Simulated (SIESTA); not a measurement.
Input and output of a self-consistent single point for MgCo₂O₄ (C2/m, 7 atoms in the cell) (SIESTA).

Method of the run: LDA PW92, numerical atomic orbitals DZP, PseudoDojo LDA standard norm-conserving potentials (rewritten from UPF to PSML) in SIESTA 5.4.2.

The change in words: lattice scaled by 0.98. Reference geometry:
```
Mg(CoO2)2
1.0
    5.39392    -1.51545     0.00000
    5.39392     1.51545     0.00000
   -2.04615     0.00000     4.52180
Mg Co O
1 2 4
Direct
  0.50000   0.50000   0.50000
  0.78413   0.78413   0.78796
  0.21587   0.21587   0.21204
  0.86423   0.86423   0.52128
  0.13577   0.13577   0.47872
  0.36345   0.36345   0.06053
  0.63655   0.63655   0.93947
```
Moments meant for the start (each program seeds them in its own way; μB, in the order of the atoms Mg Co Co O O O O): 0.0 3.0 3.0 0.0 0.0 0.0 0.0.

Reference input (self-consistent single point, DFT, LDA PW92, numerical atomic orbitals DZP, PseudoDojo LDA standard norm-conserving potentials (rewritten from UPF to PSML)): XC.functional = LDA; XC.authors = PW92; potentials = PseudoDojo LDA standard; PAO.BasisSize = DZP; PAO.EnergyShift = 0.01 Ry; MeshCutoff = 300 Ry; kgrid.MonkhorstPack = 5 5 3; OccupationFunction = FD; ElectronicTemperature = 116.05 K; Spin = polarized; DM.InitSpin = [1 +0.00, 2 +3.00, 3 +3.00, 4 +0.00, 5 +0.00, 6 +0.00, 7 +0.00]; MaxSCFIterations = 150; SCF.Mixer.Method = Pulay; SCF.Mixer.Weight = 0.1; SCF.Mixer.History = 8; SCF.DM.Tolerance = 1.0E-05. This run's input differs from it in these lines:

```diff
@@ -13,5 +13,5 @@
 %block LatticeVectors
-    10.193031538   -2.863794904    0.000000000
-    10.193031538    2.863794904    0.000000000
-    -3.866663110    0.000000000    8.544973039
+     9.989171663   -2.806519195    0.000000000
+     9.989171663    2.806519195    0.000000000
+    -3.789329848    0.000000000    8.374073767
 %endblock LatticeVectors
```

The program printed (abridged):

```
        iscf     Eharris(eV)        E_KS(eV)     FreeEng(eV)     dDmax    Ef(eV) dHmax(eV)
   scf:    1   -11605.091068   -11686.137658   -11686.138643  0.576867 -1.629090 28.120001
     spin moment: {S} , |S| = {        0.0        0.0    8.00000 }     8.00000
   scf:    2   -11724.540081   -11707.027084   -11707.028406  0.147065 -3.376867 18.123963
     spin moment: {S} , |S| = {        0.0        0.0    8.00000 }     8.00000
   scf:    3   -11639.615209   -11703.786330   -11703.787938  0.328256 -5.712414 18.654260
     spin moment: {S} , |S| = {        0.0        0.0    3.33263 }     3.33263
   [... lines left out ...]
     spin moment: {S} , |S| = {        0.0        0.0    3.63292 }     3.63292
   scf:  148   -11723.085257   -11723.086311   -11723.089852  0.008845 -4.963764  0.051676
     spin moment: {S} , |S| = {        0.0        0.0    3.72344 }     3.72344
   scf:  149   -11723.089986   -11723.087925   -11723.091807  0.007297 -4.961939  0.074206
     spin moment: {S} , |S| = {        0.0        0.0    3.63381 }     3.63381
   scf:  150   -11723.085317   -11723.086305   -11723.089795  0.005985 -4.965074  0.067042
     spin moment: {S} , |S| = {        0.0        0.0    3.72893 }     3.72893
SCF_NOT_CONV: SCF did not converge in maximum number of steps (required).
SCF_NOT_CONV: SCF did not converge in maximum number of steps (required).
Geom step, scf iteration, dDmax, dHmax:    0   150      0.005985     0.004927
Geom step, scf iteration, dDmax, dHmax:    0   150      0.005985     0.004927

ABNORMAL_TERMINATION
ABNORMAL_TERMINATION
Stopping Program from Node:    0
Stopping Program from Node:    0
```

The run ended unconverged after 150 iterations, with the total moment still fluctuating, so its last energy and moment are no results. The reference cell converged in 30 iterations with the same settings.

The starting cell comes from a database of computed structures (which also holds hypothetical and non-ambient phases and stackings), without a prior relaxation at this level. For this run, on top of that: lattice scaled by 0.98. Values carry the incompleteness of an atom-centred basis.

Cost on one core of a shared machine: roughly 5 min.
